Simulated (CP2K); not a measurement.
CP2K is run on a sheet of SnS2 (3 atoms in the cell), and the run fails. The aim is a self-consistent single point with DFT PBE, GPW, DZVP-MOLOPT-SR-GTH basis, GTH-PBE potentials (GTH_POTENTIALS).

Cell that was meant: a = 3.6114 Å, b = 3.6114 Å, c = 16.9363 Å, α = 90.00°, β = 90.00°, γ = 120.00°.

Part of the input:

```
    &SCF
      SCF_GUESS ATOMIC
      EPS_SCF 1E-7
      MAX_SCF 3
      ADDED_MOS 4
      &DIAGONALIZATION
        ALGORITHM STANDARD
```

Log, with long lists cut:

```
 SCF WAVEFUNCTION OPTIMIZATION

  Step     Update method      Time    Convergence         Total energy    Change
     1 NoMix/Diag. 0.30E+00      -     0.89322103       -24.0722915631 -2.41E+01
     2 Broy./Diag. 0.30E+00      -     0.10569136       -23.6225803970  4.50E-01
     3 Broy./Diag. 0.30E+00      -     0.08618197       -23.8962369850 -2.74E-01
  Leaving inner SCF loop after reaching     3 steps.

  Overlap energy of the core charge distribution:               0.00000000169845
  Self energy of the core charge distribution:                -55.81946529079338
  Core Hamiltonian energy:                                     12.74533927026588
   [... lines left out ...]
  Fermi energy:                                                -0.07245389444789
  Total energy:                                               -23.89623698502256
   [... lines left out ...]
 * [ABORT]                                                                     *
 *  \___/     SCF run NOT converged. To continue the calculation regardless,   *
 *    |             please set the keyword IGNORE_CONVERGENCE_FAILURE.         *
 *  O/|                                                                        *
 * /| |                                                                        *
 * / \                                                            qs_scf.F:702 *
 *******************************************************************************

 ===== Routine Calling Stack =====

            4 scf_env_do_scf
            3 qs_energies
            2 qs_forces
            1 CP2K
Abort(1) on node 0 (rank 0 in comm 0): application called MPI_Abort(MPI_COMM_WORLD, 1) - process 0
```

**Question.** What is wrong, and how is it fixed?

**Answer.** The fault is an iteration limit that is too low. The loop is cut before its threshold is met, so whatever is printed at the end is not self-consistent. To fix it, raise the limit, or leave it to the default. The run ended unconverged after 3 iterations.

The sound input it was made from differs as follows (other fixes are possible):
```diff
-      MAX_SCF 3
+      MAX_SCF 100
```

With that input, the run converged in 22 iterations: free energy E − TS -651.4056 eV; top of the valence band (on the code's own zero) -3.14 eV; gap on the k-point mesh 1.59 eV; pressure averaged over the cell with its vacuum 2.08 GPa; largest force (vector length) 0.615 eV/Å (DFT PBE, GPW, DZVP-MOLOPT-SR-GTH basis, GTH-PBE potentials (GTH_POTENTIALS)).

On the sound input: the starting cell was generated: these elements placed on a structure prototype, without a prior relaxation; it need not be a known phase or ordering of this composition. Its atoms were displaced at random. Values carry the incompleteness of an atom-centred basis.
